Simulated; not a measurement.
Cell and atoms of amorphous In$_{9}$Ga$_{9}$Zn$_{9}$O$_{39}$Lu$_{2}$:

```xyz
68
Lattice="9.1493 0.1073 0.0000 0.1073 9.7591 -0.2308 0.0000 -0.2308 9.6921" Properties=species:S:1:pos:R:3 pbc="T T T"
In     1.8201     7.2922     6.1941
In     6.9283     1.2048     4.7163
In     2.1087     3.2853     1.1315
In     1.8501     9.2492     1.2424
In     4.7733     5.9023     6.7888
In     2.7683     0.0823     8.2696
In     7.6121     7.0768     5.7605
In     8.2486     4.2185     2.8762
In     0.6728     1.6594     6.5738
Ga     2.8845     4.3355     4.5780
Ga     4.5850     2.5359     6.3934
Ga     0.5602     9.1135     4.0705
Ga     5.1478     3.4663     2.8666
Ga     7.7470     3.9401     6.1475
Ga     5.4349     4.2794     9.2864
Ga     1.5646     6.1906     2.8096
Ga     5.2031     6.5441     3.2410
Ga     3.2375     1.1942     4.2076
Zn     7.8884     7.6340     1.9084
Zn     7.8513     1.1687     1.6704
Zn     5.0446     8.8852     5.9950
Zn     6.4605     0.7984     8.0037
Zn     2.9973     6.3854     0.0565
Zn     4.7066     1.5272     0.9590
Zn     8.5643     2.5686     9.1567
Zn     8.6613     8.7377     8.2913
Zn     2.2331     3.9005     7.7803
O      5.9091     7.8169     2.0815
O      6.4998     2.4484     6.4558
O      7.7730     7.6875    -0.1042
O      3.8121     9.6696     0.2885
O      1.9743     2.0767     8.7574
O      8.0994     5.1507     4.7742
O      4.6859     3.7045     4.7596
O      9.1782     3.7387     7.4469
O      4.4004     3.5616     0.8402
O      6.4823     8.5234     7.3923
O      6.7304     2.3548     2.9134
O      8.9830     5.9998     1.8826
O      8.4246     0.9523     8.0631
O      6.1168     5.0181     2.6030
O      4.8656     0.5359     4.8385
O      3.4611     5.9075     3.5480
O      8.6921     2.3996     4.9355
O      6.4071     0.7547     0.4006
O      9.1879     7.0287     7.1998
O      1.9630     0.1333     3.4656
O      4.8060     6.1126     9.1402
O      4.5117     0.9876     7.5186
O      1.5888     4.2384     3.1273
O      5.5726     7.0503     5.0567
O      7.9925     9.1175     4.8396
O      2.3790     7.2941     1.5597
O      8.9321     9.3621     2.1846
O      3.6538     2.1767     2.6561
O      1.6496     4.8034     9.4693
O      3.6562     7.8289     7.0586
O      7.2232     4.0295     9.5591
O      0.0321     2.6224     1.3777
O      6.8620     5.4264     7.1470
O      2.6172     5.2612     6.2296
O      4.3750     3.9142     7.7056
O      0.9581     7.2671     4.2554
O      1.6015     9.5109     5.9202
O      2.6324     2.4199     5.5862
O      1.3616     8.7214     8.9493
Lu     5.7189     8.3559    -0.0654
Lu     8.6286     5.5939     8.9340
```

Level of theory: PBE, scalar-relativistic without spin-orbit coupling (plane waves to 420 eV, PAW).

A CHGNet melt-quench gave the starting glass, which DFT then relaxed. O atoms were pushed apart under 1.9 Å during the dynamics, to hinder bonds among them. The hot cell started wider than the set density and was brought back towards it in steps. It is the lowest in DFT energy of 2 quenches. It is a model cell: composition and starting density were chosen by hand, and all elements were melted together. No dispersion term was used. Its density started from a set value of 6.19 and ended at 6.19 g/cm³. The simulated quench (nominally 260 K/ps over its main leg) is rapid and tends to freeze in more defects than a deposited or slowly cooled glass has. Values belong to this one cell and scatter from quench to quench. The volume was held where the preparation left it and the shape relaxed, at a PBE pressure of -0.2 GPa (tension).

Cut-offs for bonds: In-In 3.12 Å, In-Ga 2.90 Å, In-Zn 2.90 Å, In-O 2.66 Å, In-Lu 3.62 Å, Ga-Ga 2.68 Å, Ga-Zn 2.68 Å, Ga-O 2.34 Å, Ga-Lu 3.40 Å, Zn-Zn 2.68 Å, Zn-O 2.46 Å, Zn-Lu 3.40 Å, O-O 1.58 Å, O-Lu 2.78 Å, Lu-Lu 4.11 Å. Two cations that share two anions don't count as bonded, nor two that share one unless they lie closer than In-In 3.04 Å, In-Ga 2.82 Å, In-Zn 2.82 Å, In-Lu 3.52 Å, Ga-Ga 2.61 Å, Ga-Zn 2.61 Å, Ga-Lu 3.31 Å, Zn-Zn 2.61 Å, Zn-Lu 3.31 Å, Lu-Lu 4.00 Å.

Problem. Give the coordination numbers, mean bond lengths and angles.

Solution. 
The mean coordination of In by anions comes out as 5.67 (3 with 5, 6 with 6), the mean coordination of Ga by anions comes out as 4.67 (3 with 4, 6 with 5) and the mean coordination of Zn by anions is 4.33 (1 with 3, 4 with 4, 4 with 5). The mean coordination of O is 3.72 (13 with 3, 24 with 4, 2 with 5) and the mean coordination of Lu by anions comes out as 6.50 (1 with 6, 1 with 7); 1 close contact between cations besides. The mean In-O bond is 2.232 Å (spread 0.121 Å, 51 counted). The mean Ga-O bond comes out as 1.951 Å (spread 0.093 Å, 42 counted) and the mean Zn-O bond comes out as 2.051 Å (spread 0.105 Å, 39 counted). The mean O-Lu bond is 2.333 Å (spread 0.142 Å, 13 counted), the bond angle at In is mean 104.6°, spread 29.5° and the bond angle at Ga is mean 107.5°, spread 23.8°. The bond angle at Zn comes out as mean 108.2°, spread 25.0° and the bond angle at O comes out as mean 109.9°, spread 18.4°. The bond angle at Lu comes out as mean 99.5°, spread 34.0°.

Problem. List the pairs of like atoms that count as bonded by the rules above.

Solution. Lu67-Lu68 (3.92 Å). The rules count it by distance alone: it is a close contact of two cations that share one O, not a metal-metal bond.
